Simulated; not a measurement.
# How far a parabola holds: energy against volume of antifluorite Rb₂S

Antifluorite Rb₂S, treated with PBE (plane waves, PAW). Numerical settings: plane-wave cutoff 520 eV, 8×8×8 k mesh, Fermi–Dirac smearing 0.01 eV, scalar-relativistic PAW data made under PBE. The cell has no free parameter but its volume, all volumes share cutoff and mesh, and the runs aren't spin-polarised. Energies are free energies at the run's smearing, counted from the lowest row; static lattice.

```csv
V (Å³/atom),E (meV/atom)
37.658,?
38.459,3.33
39.260,0.79
40.061,0.00
40.863,0.78
41.664,2.96
```

Taking a parabola for E over the 5 complete rows: With u = V - 40.1, the rows have u = -1.6410, -0.8400, -0.0390, 0.7630, 1.5640. Least squares gives E = -0.003 + 0.0007·u + 1.2251·u². Residuals (row less fit): 0.035, -0.071, 0.001, 0.069, -0.035; standard error 0.078 (degrees of freedom: 2). The fitted curve has its minimum at V = 40.1, where E = 0.00. Its curvature is d²E/dV² = 2 × 1.2251 meV/Å⁶, so B = V0·d²E/dV² × 0.1602 = 15.7 GPa.

Task: Predict the withheld E at V = 37.658 from the fit, and compare with the calculation.

Result: u = -2.4420, so E = -0.003 + 0.0007 × (-2.4420) + 1.2251 × (-2.4420)² = 7.301 meV/atom. The calculation gives 7.81 meV/atom, 0.509 meV/atom above the prediction (6.5 % of the range of E in the table). The row lies outside the fitted rows, so this is an extrapolation. From the scatter of the fitted rows alone, a prediction at this place has a standard error of 0.185 meV/atom, so the miss is 2.7 times that.

The residuals are curvature that a parabola lacks, not noise. A solid that stiffens under compression and softens on expansion lies above the parabola at the compressed end and under it at the expanded end, as this row does. A third-order Birch-Murnaghan fit to the whole scan has B0 = 15.7 GPa. Only scans are tabulated whose curvature falls smoothly with volume, and where the parabola meets the shown rows within 5 % of their range and misses the end by 0.1 meV or more.

Note: the volume lies 7 % above that of the published cell.
